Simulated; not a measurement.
Start from NaF in the rock salt structure (space group Fm-3m, No. 225; a = 4.701 Å). Axes: x, y, z lie along the cube axes.

Method: PBE, PAW, cutoff 420 eV, no SOC.

Now apply this change: uniaxial strain ε_zz = +3.00 %, all other strain components held at zero; the atoms relax in the strained cell.

Task: Predict the stress tensor and what it implies for the stiffness.

Result: Stress of the strained cell less that of the base (GPa, compression positive):
```
  -0.62    0.00    0.00
   0.00   -0.62    0.00
   0.00    0.00   -2.21
```

Then −Δσ_ii/ε with ε = 0.0300 gives secant stiffness values (nonlinear terms included at this strain): C33 ≈ 74 GPa, C13 ≈ 21 GPa and C23 ≈ 21 GPa.

No phonon test of stability was made.
